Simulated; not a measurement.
Worked example: self-consistent single point of Si3N4 (P6_3/m, 14 atoms in the cell) in the unnamed code.

Computed with RPBE-D3BJ-ATM, PAW files made with PBE (plane waves; the unnamed code).

```yaml
crystal:
  lattice:
    - [7.60454, 0.00000, 0.00000]
    - [-3.80227, 6.58573, 0.00000]
    - [0.00000, 0.00000, 2.90520]
  atoms:
    - { symbol: Si, position: [0.23108, 0.82495, 0.75000] }
    - { symbol: Si, position: [0.76892, 0.17505, 0.25000] }
    - { symbol: Si, position: [0.40613, 0.23108, 0.25000] }
    - { symbol: Si, position: [0.59387, 0.76892, 0.75000] }
    - { symbol: Si, position: [0.17505, 0.40613, 0.75000] }
    - { symbol: Si, position: [0.82495, 0.59387, 0.25000] }
    - { symbol: N, position: [0.33333, 0.66667, 0.75000] }
    - { symbol: N, position: [0.66667, 0.33333, 0.25000] }
    - { symbol: N, position: [0.96919, 0.66985, 0.75000] }
    - { symbol: N, position: [0.03081, 0.33015, 0.25000] }
    - { symbol: N, position: [0.29934, 0.96919, 0.25000] }
    - { symbol: N, position: [0.70066, 0.03081, 0.75000] }
    - { symbol: N, position: [0.33015, 0.29934, 0.75000] }
    - { symbol: N, position: [0.66985, 0.70066, 0.25000] }
```

Reference input (self-consistent single point, DFT, PBEsol, plane waves, PAW files made with PBE): basis.ecutwfc = 30.9 Ry; kpoints.mp_grid.grid = 3 3 6; hamiltonian.xc = pbesol; hamiltonian.pseudopotentials = {kind: paw} (the program's default PAW files); scf.occupations.method = fixed. This run's input differs from it in these lines:

Unnamed-code input:
```diff
@@ -26,3 +26,4 @@
 hamiltonian:
-  xc: pbesol
+  xc: rpbe
+  dispersion: d3bjatm
   pseudopotentials:
```

The program printed (abridged):

```
SCF iter   1: F=—  HF=-6955.357654 eV  |F-HF|=—  |Δ(HF+E_count)|=         —  Δρ=1.56e-1  dr2=3.71e1  ethr=3.10e-3  ⟨swp⟩=5.0  Hψ=2173  notcnv=0  defer=129
all-band conjugate gradients solve this SCF's bands
preconditioner: auto → Resta (q_TF=auto, 2.379 Å⁻¹)
SCF iter   2: F=—  HF=-6944.346311 eV  |F-HF|=—  |Δ(HF+E_count)|=    1.10e1  Δρ=5.02e-2  dr2=2.19e0  ethr=3.10e-3  ⟨swp⟩=3.8  Hψ=1485  notcnv=0  defer=121
   [... lines left out ...]
SCF iter   6: F=—  HF=-6944.231407 eV  |F-HF|=—  |Δ(HF+E_count)|=   6.22e-4  Δρ=4.57e-4  dr2=3.22e-4  ethr=4.76e-6  ⟨swp⟩=2.3  Hψ=857  notcnv=0  defer=138
SCF iter   7: F=—  HF=-6944.231741 eV  |F-HF|=—  |Δ(HF+E_count)|=   3.34e-4  Δρ=9.49e-5  dr2=2.12e-5  ethr=5.03e-7  ⟨swp⟩=2.2  Hψ=840  notcnv=0  defer=138
SCF iter   8: F=—  HF=-6944.231532 eV  |F-HF|=—  |Δ(HF+E_count)|=   2.09e-4  Δρ=2.51e-5  dr2=1.11e-6  ethr=3.31e-8  ⟨swp⟩=2.9  Hψ=966  notcnv=0  defer=122
SCF iter   9: F=-6944.231537 eV  HF=-6944.231536 eV  |F-HF|=6.57e-8  |Δ(HF+E_count)|=   4.43e-6  Δρ=3.77e-6  dr2=2.32e-8  ethr=1.56e-10  ⟨swp⟩=19.4  Hψ=4221  notcnv=0
SCF 1 converged in 9 iterations: F = -6944.231537 eV  dr2 = 2.32e-8
Free energy (F): -6944.231537 eV
Internal energy: -6944.231537 eV  (E = F + TS)
E sigma→0 (E₀):  -6944.231537 eV
Fermi energy:    8.415480 eV
--- Forces (eV/Å), atoms counted from 1 ---
  atom   1  Si     0.18075308    -0.02285738     0.00000000
  atom   2  Si    -0.18075308     0.02285738     0.00000000
  atom   3  Si     0.11017162     0.14510807     0.00000000
  atom   4  Si    -0.11017162    -0.14510807     0.00000000
  atom   5  Si    -0.07058146     0.16796545     0.00000000
  atom   6  Si     0.07058146    -0.16796545     0.00000000
  atom   7  N     -0.00000000     0.00000000     0.00000000
  atom   8  N      0.00000000    -0.00000000     0.00000000
  atom   9  N      0.06449471    -0.04997289     0.00000000
   [... lines left out ...]
  atom  14  N     -0.01103043    -0.08084051     0.00000000
--- Stress (GPa, compression-positive) ---
       -6.772086       0.000003       0.000000
       -0.000003      -6.772086       0.000000
        0.000000       0.000000      -7.515809
  P = ⅓ Tr σ = -7.0200 GPa (-70.200 kbar)
  The stress holds the Pulay correction. Without it, at fixed plane waves, as pw.x and ABINIT print it: P = -7.2366 GPa
```

The run converged in 9 iterations. Against the reference run the pressure goes from 1.94 to -7.02 GPa, the largest force goes from 0.053 to 0.182 eV/Å and the gap on the mesh goes from 4.198 to 4.423 eV.

The starting cell comes from a database of computed structures (which also holds hypothetical and non-ambient phases and stackings), without a prior relaxation at this level. With a pressure of about -7 GPa the cell is away from its equilibrium volume at this level. The unnamed code's pressure includes its estimate of the finite-basis (Pulay) stress.
